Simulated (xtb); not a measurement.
xtb 6.7.1, GFN1-xTB: Cu(OH)(fmdH)(NH3)2 ([NH3]->[Cu]1(<-[NH3])([OH])[NH]C=[NH]->1), charge 0, multiplicity 2, 17 atoms. The geometry is a generated start, not checked to be a minimum at this level.

```json
{
  "run_flags": "--grad",
  "method": "GFN1-xTB",
  "--acc": "1 (default)",
  "--etemp (K)": "300 (default)",
  "basis_functions": "54",
  "valence_electrons": "51"
}
```

```xyz
17

Cu     0.3556    -0.0232     0.2419
O      2.1078    -0.0510    -0.3671
H      2.5761     0.7221    -0.0517
C     -1.1612     1.3897     1.4158
N     -1.3649     0.1271     1.1546
N      0.0107     1.8123     1.0414
H     -1.9027     2.0289     1.9109
H     -2.2600    -0.2764     1.3822
H      0.2524     2.7822     1.1769
N      0.5145    -2.1744     0.2564
H     -0.0787    -2.6652    -0.3958
H      0.4727    -2.6002     1.1708
H      1.4714    -2.1422    -0.0783
N     -0.2607     0.2189    -1.9739
H     -0.6420     1.1367    -2.1483
H     -0.7982    -0.4762    -2.4703
H      0.7072     0.1911    -2.2654
```

Charge 0 and multiplicity 2 are set for this test and not shown to be the ground state. GFN-xTB has no spin term: --uhf 1 sets the occupations alone.

One run each on 1 thread. Values of broydamp tried: 0.02, 0.05, 0.1, 0.2, 0.4 (default), 0.6, 0.8, 1.

**Question.** How does the count of SCC iterations change with broydamp, and where is it least?

**Answer.** Fewest SCC iterations, within one of each other: 0.4 (default) with 11, 0.6 with 11, 0.8 with 12. The count rises to 21 at 0.02. All converge to one solution.

```
broydamp       SCC iterations            end
-------------  --------------  -------------
0.02                       21  same solution
0.05                       17  same solution
0.1                        16  same solution
0.2                        14  same solution
0.4 (default)              11  same solution
0.6                        11  same solution
0.8                        12  same solution
1                          14  same solution
```
